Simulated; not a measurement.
Unnamed-code run on SrMn₂Ge₂ (I4mm, 5 atoms in the cell): self-consistent single point.

Method of the run: PBEsol, default PAW files made with PBE (plane waves; the unnamed code).

The change in words: lattice scaled by 0.98; kpoints.mp_grid.grid: 5 5 5 → 10 10 10. Reference geometry:
```
CELL_PARAMETERS angstrom
     -2.03069     2.03069     5.73569
      2.03069    -2.03069     5.73569
      2.03069     2.03069    -5.73569
ATOMIC_POSITIONS crystal
  Sr 0.00436 0.00436 0.00000
  Mn 0.75000 0.25000 0.50000
  Mn 0.25000 0.75000 0.50000
  Ge 0.63376 0.63376 0.00000
  Ge 0.36624 0.36624 0.00000
```
Moments meant for the start (each program seeds them in its own way; μB, in the order of the atoms Sr Mn Mn Ge Ge): 0.0 4.0 4.0 0.0 0.0.

Reference input (self-consistent single point, DFT, PBEsol, plane waves, default PAW files made with PBE): basis.ecutwfc = 30.9 Ry; kpoints.mp_grid.grid = 5 5 5; hamiltonian.xc = pbesol; hamiltonian.pseudopotentials = {kind: paw} (the program's default PAW files); magnetization.spin_polarized = true; scf.occupations.method = fermi_dirac; scf.occupations.width = 0.0073 Ry. This run's input differs from it in these lines:

Unnamed-code input:
```diff
@@ -3,5 +3,5 @@
   lattice:
-    - [-2.030686, 2.030686, 5.735692]
-    - [2.030686, -2.030686, 5.735692]
-    - [2.030686, 2.030686, -5.735692]
+    - [-1.990072, 1.990072, 5.620978]
+    - [1.990072, -1.990072, 5.620978]
+    - [1.990072, 1.990072, -5.620978]
   atoms:
@@ -16,3 +16,3 @@
   mp_grid:
-    grid: [5, 5, 5]
+    grid: [10, 10, 10]
 hamiltonian:
```

Output, abridged:

```
SCF iter   1: F=—  HF=-19738.554511 eV  |F-HF|=—  |Δ(HF+E_count)|=         —  Δρ=9.47e-2 (↑9.47e-2 ↓6.87e-2)  dr2=2.39e0  dr2_m=5.08e0  M=4.423 μB ∫|m|=5.083 μB  β_m=0.30  ethr=3.10e-3  ⟨swp⟩=7.4  Hψ=40590  notcnv=0  defer=26
Mixer restart at iter 1: flushing history
all-band conjugate gradients solve this SCF's bands
preconditioner: auto → Kerker (q_TF=auto, 2.608 Å⁻¹)
   [... lines left out ...]
SCF iter  13: F=—  HF=-19738.244922 eV  |F-HF|=—  |Δ(HF+E_count)|=   1.11e-7  Δρ=2.37e-6 (↑2.37e-6 ↓1.83e-6)  dr2=1.65e-8  dr2_m=7.30e-10  M=4.064 μB ∫|m|=4.834 μB  β_m=0.91  ethr=2.54e-9  ⟨swp⟩=2.0  Hψ=11213  notcnv=0  defer=420
SCF iter  14: F=-19738.244922 eV  HF=-19738.244922 eV  |F-HF|=4.60e-8  |Δ(HF+E_count)|=   7.56e-9  Δρ=3.80e-6 (↑2.59e-6 ↓3.80e-6)  dr2=5.12e-8  dr2_m=4.30e-10  M=4.064 μB ∫|m|=4.834 μB  ethr=2.43e-11  ⟨swp⟩=8.9  Hψ=39421  notcnv=0
SCF 1 converged in 14 iterations: F = -19738.244922 eV  dr2 = 5.12e-8
Magnetization: 4.0638 μB (36.0319 up, 31.9681 down)
Absolute magnetization: 4.8385 μB (∫|ρ↑−ρ↓|, with the PAW one-centre terms)
Spin contamination: 0.2030 ħ² per cell (⟨S²⟩ above its minimum at these occupations)
Per-site moments (μB) at R_I (Å): [(-0.03413651769559732, 1.3068495057217235), (2.0631912373778323, 0.9820637653091993), (2.063191237377834, 0.9820637653091993), (-0.07601354780913373, 0.9820637653091995), (-0.07691473100490387, 0.9820637653091993)]
Free energy (F): -19738.244922 eV
Internal energy: -19738.152221 eV  (E = F + TS)
E sigma→0 (E₀):  -19738.198571 eV
Entropy (-TS):   -0.092701 eV (-18.540 meV/atom)
Fermi energy:    12.509704 eV
--- Forces (eV/Å), atoms counted from 1 ---
  atom   1  Sr     0.00000000    -0.00000000    -0.25587514
   [... lines left out ...]
  atom   5  Ge    -0.00000000    -0.00000000     0.32241952
--- Stress (GPa, compression-positive) ---
        2.364399      -0.000000      -0.000000
       -0.000000       2.364399       0.000000
        0.000000      -0.000000       1.408018
  P = ⅓ Tr σ = 2.0456 GPa (20.456 kbar)
  The stress holds the Pulay correction. Without it, at fixed plane waves, as pw.x and ABINIT print it: P = 2.0192 GPa
```

The run converged in 14 iterations. Against the reference run the free energy goes down by 5.0 meV/atom, the pressure goes from -3.29 to 2.05 GPa, the largest force goes from 0.213 to 0.322 eV/Å and the size of the net moment goes from 0.87 to 0.81 μB/atom.

The starting cell comes from a database of computed structures (which also holds hypothetical and non-ambient phases and stackings), without a prior relaxation at this level. Its lattice was rescaled by up to half a per cent. One atom was moved a little off its site on purpose. For this run, on top of that: lattice scaled by 0.98. Both runs are ferromagnetic, with the two Mn moments parallel as in the typed start. An antiferromagnetic order may lie lower in energy, so these values needn't be those of the magnetic ground state. The unnamed code's pressure includes its estimate of the finite-basis (Pulay) stress.

Cost on one core of a shared machine: roughly 2 min.
